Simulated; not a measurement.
## Response to strain in MgSe

Consider MgSe in the rock salt structure (space group Fm-3m, No. 225; a = 5.391 Å).

Strains are applied to the cell and any free atomic positions relax.

Calculations: Kohn–Sham DFT with the LDA functional, run with PAW and 420 eV plane waves, no spin-orbit coupling.

Notes on the quantities. energy relative to the base: free energy F.

```csv
isotropic strain (%),energy relative to the base (meV/atom)
-2.5,25.7
-2,?
-1.5,9.0
-1,3.9
-0.5,1.0
0,0.0
1,3.7
1.5,8.2
2,14.3
```

Question: Fit ΔE = Aε² + Bε³ (ε in %) to the rows shown and predict the withheld row.

Answer: Least squares on the printed values gives A = 3.82 and B = -0.12 meV/atom (largest residual 0.0 meV/atom); this predicts 16.2 meV/atom, and the run gives 16.2 meV/atom, in agreement.

No phonon test of stability was made.
